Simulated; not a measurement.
## ZnTe with two functionals, isotropic strain +2.12 %

Consider ZnTe in the zinc blende structure (space group F-43m, No. 216; a = 6.1791 Å).

(Cell as relaxed with PBE.)

Levels (PAW): PBE (420 eV, scalar-relativistic without spin-orbit coupling); PBEsol (420 eV, spin-orbit coupling left out).

Each level relaxes its own structure.

| base | PBE | PBEsol |
|---|---|---|
| volume per atom | 29.49 Å³ | 27.90 Å³ |
| lattice parameter a | 6.179 Å | 6.066 Å |
| band gap | 1.08 eV | 1.24 eV |

One thing is altered: every lattice vector is stretched by 2.12 %, atoms relaxed at fixed cell.

```tsv
quantity	PBE	PBEsol
electron mass	0.062 mₑ (at Γ)	0.069 mₑ (at Γ)
gap character	direct at Γ	direct at Γ
shift of the gap caused by the change	-0.28 eV	-0.29 eV
```

The two agree on the gap character. Neither level is exact; PBEsol is the comparison here, not a measurement.

With Te present, leaving out spin-orbit coupling can change the band edges. Effective masses come from finite differences of ±0.01 Å⁻¹. No phonon test of stability was made.
